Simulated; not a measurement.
A bare wurtzite ZnS nanowire along [0001], 12 atoms a period, relaxed period 6.163 Å, atoms relaxed at each strain.

```
strain  energy (meV a period)  axial force (nN)
------  ---------------------  ----------------
-0.015                  +12.6             -0.45
+0.015                  +12.8             +0.44
```

The numbers are results of PBE (plane waves to 420 eV, PAW), not measurements. Mesh 1×1×6. No spin polarisation, so a magnetic state wasn't tested. Isolated but for its images some 11 Å away. An idealised model, cut from the bulk lattice. It keeps the symmetry and period of its start, so it need not be a minimum against all distortions. Buckling under compression is shut out by symmetry and the short period. Energies are free energies at a Fermi–Dirac width of 0.02 eV, from the unstrained cell.

Largest distance between nuclei across the axis 4.7 Å.

Q: Work out the axial stiffness dF/dε in two ways, and what it means for a modulus.

A: From the forces: (+0.44 − (-0.45))/0.030 = 29.7 nN. From the energies: (E₊ + E₋)/(ε² c) = 0.0254 eV/(0.015² × 6.163 Å) = 18.32 eV/Å = 29.4 nN. The two agree to within 2 %. A modulus needs an area, which is a convention at this size: a disc as wide as the nuclei (4.7 Å) gives 171 GPa, one 2.5 Å wider 73 GPa.
